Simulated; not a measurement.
**N on the 1x1 (101) surface of tetragonal ZrO2 (a metastable polymorph) (cut with top plane O), one in a 2x1 cell, started at the site 'top O'**

Host crystal: tetragonal ZrO2, with a band gap (PBE, scalar-relativistic without spin-orbit coupling).

Calculation: PBE (plane waves to 420 eV, PAW).

Model: 37-atom slab, 7.6 Å thick at the start under the adsorbate (thin: gaps and levels are the slab's own), 3x3x1 mesh, Fermi-Dirac 0.01 eV, dipole correction, 16 atoms held, the rest relaxed; start symmetry kept, larger cells not searched; spin-polarised, ending with about 1.0 μB a cell; orders that need a larger cell were not tried, no spin-orbit, no U, no dispersion correction. At the end it is bonded to O + Zr. In PBE it is, or lies within 0.03 eV of, the lowest of the starts that converged.

```json
{
 "energy of the end state, in which the adsorbate paired with a surface O atom, against ½ N2(g)": "3.49 eV",
 "change_of_the_step_from_the_bottom_to_the_top_vacuum_level_against_the_clean_slab": "0.75 eV",
 "energy_released_by_relaxation": "1.88 eV",
 "height of the binding atom over the mean of the host atoms within 0.3 Å of the top one": "0.454 Å",
 "magnetic_moment_of_the_cell": "1.00 μB",
 "largest_move_of_a_host_atom": "0.64 Å",
 "note": "in the relaxation the adsorbate left its starting site by 0.7 Å",
 "cost": "very roughly 60 core-minutes"
}
```

A negative adsorption energy means that the adsorbate is more stable on the surface than in its reference.
